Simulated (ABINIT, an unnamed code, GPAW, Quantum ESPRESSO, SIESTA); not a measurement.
**Code comparison for Ag (Fm-3m, 1 atom in the cell)**

Relaxation of cell and atoms.

```xyz
1
Lattice="0.0000 2.0450 2.0450 2.0450 0.0000 2.0450 2.0450 2.0450 0.0000" Properties=species:S:1:pos:R:3 pbc="T T T"
Ag     0.0000     0.0000     0.0000
```

Shared settings, as the unnamed code writes them: kpoints.mp_grid.grid = 14 14 14; scf.occupations.method = gaussian; scf.occupations.width = 0.1 eV. Potentials and cutoffs stand in the table.

```json
[
 {"code": "ABINIT", "model": "PBE, norm-conserving pseudopotentials (PseudoDojo nc-sr-05 PBE standard)", "final volume (Å³/atom)": "17.83", "cutoff": "41 Ha"},
 {"code": "unnamed code", "model": "PBE, default PAW files", "final volume (Å³/atom)": "17.84", "cutoff": "420 eV"},
 {"code": "Quantum ESPRESSO", "model": "PBE, GBRV 1.5 ultrasoft (PBE) pseudopotentials", "final volume (Å³/atom)": "17.55", "cutoff": "40 Ry"},
 {"code": "GPAW", "model": "PBE, GPAW PAW datasets PBE (gpaw-data 1.0.1)", "final volume (Å³/atom)": "17.80", "cutoff": "600 eV"},
 {"code": "SIESTA", "model": "GGA PBE, numerical atomic orbitals DZP, PseudoDojo PBE standard norm-conserving potentials (rewritten from UPF to PSML)", "final volume (Å³/atom)": "17.75", "cutoff": "grid 400 Ry"}
]
```

The spread over the programs that give each value: final volume within 0.29 Å³/atom.

SIESTA uses small atom-centred bases, whose incompleteness enters pressures, forces and empty levels differently from a plane-wave cutoff. The programs treat the finite-basis stress differently while the cell relaxes: the unnamed code adds an estimate of it, ABINIT smooths its cutoff (ecutsm). The Quantum ESPRESSO run has no such correction, and at a modest cutoff this tends to make the relaxed volume too small. Its volume is the lowest here and sets the spread, which is therefore no pure difference between programs or potentials.

The starting cell has typed, rounded lattice constants, without a prior relaxation at this level.

Keys are those of the unnamed code.
